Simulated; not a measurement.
ZnSnO3 (R3c), PBE, rigid bands run with an electronic-structure code. Condition of this run: functional PBE, cell relaxed with it. Band gap 1.10 eV, N_c = 1.96e18 cm⁻³ and N_v = 6.20e20 cm⁻³ at 300 K, conductivity masses along z (a = (2.67, 1.54, 4.74) Å; b = (-2.67, 1.54, 4.74) Å; c = (0.00, -3.08, 4.74) Å) of 0.182 mₑ (electrons) and 6.28 mₑ (holes). Take k_BT = 0.02585 eV.

### Question
Find the intrinsic carrier density and the intrinsic Fermi level.

### Answer
n_i = √(N_c N_v) exp(−E_g/2k_BT) = 3.49e19 × exp(−21.27) = 2.0e10 cm⁻³. The level lies (k_BT/2) ln(N_v/N_c) = 74 meV from mid-gap (positive towards the conduction band). Each 0.1 eV added to the gap lowers n_i by a factor of 6.9. PBE makes the gaps of such oxides much too small, so this n_i belongs to the PBE gap, and the real material's would be lower by orders of magnitude.

### Question
What thermal injection velocity √(2k_BT/πm) limits a ballistic channel along the direction named?

### Answer
1.26e7 cm/s for electrons and 2.15e6 cm/s for holes, a ratio of √(m_h/m_e) = 5.87, for dilute carriers.

### Question
A film of it is 5 nm thick, with its normal along the direction named. Estimate the confinement energies in an infinite well.

### Answer
ħ²π²/(2m t²) = 0.376 eV·nm²/(m/mₑ × t²) gives 82.6 meV for electrons and 2.40 meV for holes, so the gap would widen to about 1.19 eV. Finite barriers and nonparabolic bands lower this, and with several valleys or bands the heaviest mass along the normal sets the lowest level, not this average.

Rigid bands with the computed gap; masses take one relaxation time for all states. Spin-orbit coupling is left out; where it splits the top of the valence band, N_v and the p-type Seebeck coefficient come out somewhat high without it.

Computed structure with no diffraction record at hand here (it may be known, metastable or hypothetical): ZnSnO3 (R3c).
